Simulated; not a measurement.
Start of a relaxation of (AlSb)7/(HgSe)7 zinc blende (110) superlattice on GaSb (the substrate's cell is 0.3 % off cubic on its mesh, so the two in-plane strains differ):

```yaml
crystal:
  lattice:
    - [4.39963, 0.00000, 0.00000]
    - [0.00000, 6.20110, 0.00000]
    - [0.00000, 0.00000, 31.09202]
  atoms:
    - { symbol: Al, position: [0.00000, 0.00000, 0.00000] }
    - { symbol: Sb, position: [0.50000, 0.25000, 0.00000] }
    - { symbol: Al, position: [0.50000, 0.50000, 0.07095] }
    - { symbol: Sb, position: [0.00000, 0.75000, 0.07095] }
    - { symbol: Al, position: [0.00000, 0.00000, 0.14189] }
    - { symbol: Sb, position: [0.50000, 0.25000, 0.14189] }
    - { symbol: Al, position: [0.50000, 0.50000, 0.21284] }
    - { symbol: Sb, position: [0.00000, 0.75000, 0.21284] }
    - { symbol: Al, position: [0.00000, 0.00000, 0.28378] }
    - { symbol: Sb, position: [0.50000, 0.25000, 0.28378] }
    - { symbol: Al, position: [0.50000, 0.50000, 0.35473] }
    - { symbol: Sb, position: [0.00000, 0.75000, 0.35473] }
    - { symbol: Al, position: [0.00000, 0.00000, 0.42567] }
    - { symbol: Sb, position: [0.50000, 0.25000, 0.42567] }
    - { symbol: Hg, position: [0.50000, 0.50000, 0.49710] }
    - { symbol: Se, position: [0.00000, 0.75000, 0.49710] }
    - { symbol: Hg, position: [0.00000, 0.00000, 0.56901] }
    - { symbol: Se, position: [0.50000, 0.25000, 0.56901] }
    - { symbol: Hg, position: [0.50000, 0.50000, 0.64092] }
    - { symbol: Se, position: [0.00000, 0.75000, 0.64092] }
    - { symbol: Hg, position: [0.00000, 0.00000, 0.71284] }
    - { symbol: Se, position: [0.50000, 0.25000, 0.71284] }
    - { symbol: Hg, position: [0.50000, 0.50000, 0.78475] }
    - { symbol: Se, position: [0.00000, 0.75000, 0.78475] }
    - { symbol: Hg, position: [0.00000, 0.00000, 0.85666] }
    - { symbol: Se, position: [0.50000, 0.25000, 0.85666] }
    - { symbol: Hg, position: [0.50000, 0.50000, 0.92857] }
    - { symbol: Se, position: [0.00000, 0.75000, 0.92857] }
```

All values below come from PBE (plane waves to 420 eV, PAW). Scalar-relativistic, without spin–orbit coupling. Its k-point mesh 7×5×1, Fermi–Dirac width 0.01 eV.

Held fixed: cell quantities a, b, angles; free forces relaxed under 0.02 eV/Å.

What does it relax into, and how much energy is released?

The energy falls by 0.524 eV, and the end has space group Pmm2, which the start had and the run cannot lower.

```yaml
crystal:
  lattice:
    - [4.39963, 0.00000, 0.00000]
    - [0.00000, 6.20110, 0.00000]
    - [0.00000, 0.00000, 30.97204]
  atoms:
    - { symbol: Al, position: [0.00000, 0.96924, 0.99664] }
    - { symbol: Sb, position: [0.50000, 0.21380, 0.00216] }
    - { symbol: Al, position: [0.50000, 0.46826, 0.07171] }
    - { symbol: Sb, position: [0.00000, 0.71880, 0.06891] }
    - { symbol: Al, position: [0.00000, 0.96720, 0.14084] }
    - { symbol: Sb, position: [0.50000, 0.21770, 0.14225] }
    - { symbol: Al, position: [0.50000, 0.46807, 0.21284] }
    - { symbol: Sb, position: [0.00000, 0.71912, 0.21284] }
    - { symbol: Al, position: [0.00000, 0.96720, 0.28483] }
    - { symbol: Sb, position: [0.50000, 0.21770, 0.28342] }
    - { symbol: Al, position: [0.50000, 0.46826, 0.35396] }
    - { symbol: Sb, position: [0.00000, 0.71880, 0.35676] }
    - { symbol: Al, position: [0.00000, 0.96924, 0.42903] }
    - { symbol: Sb, position: [0.50000, 0.21380, 0.42351] }
    - { symbol: Hg, position: [0.50000, 0.50318, 0.49045] }
    - { symbol: Se, position: [0.00000, 0.77619, 0.49718] }
    - { symbol: Hg, position: [0.00000, 0.04576, 0.56980] }
    - { symbol: Se, position: [0.50000, 0.29331, 0.56882] }
    - { symbol: Hg, position: [0.50000, 0.53538, 0.64144] }
    - { symbol: Se, position: [0.00000, 0.78834, 0.64027] }
    - { symbol: Hg, position: [0.00000, 0.03217, 0.71284] }
    - { symbol: Se, position: [0.50000, 0.28632, 0.71284] }
    - { symbol: Hg, position: [0.50000, 0.53538, 0.78424] }
    - { symbol: Se, position: [0.00000, 0.78834, 0.78540] }
    - { symbol: Hg, position: [0.00000, 0.04576, 0.85588] }
    - { symbol: Se, position: [0.50000, 0.29331, 0.85685] }
    - { symbol: Hg, position: [0.50000, 0.50318, 0.93522] }
    - { symbol: Se, position: [0.00000, 0.77619, 0.92849] }
```
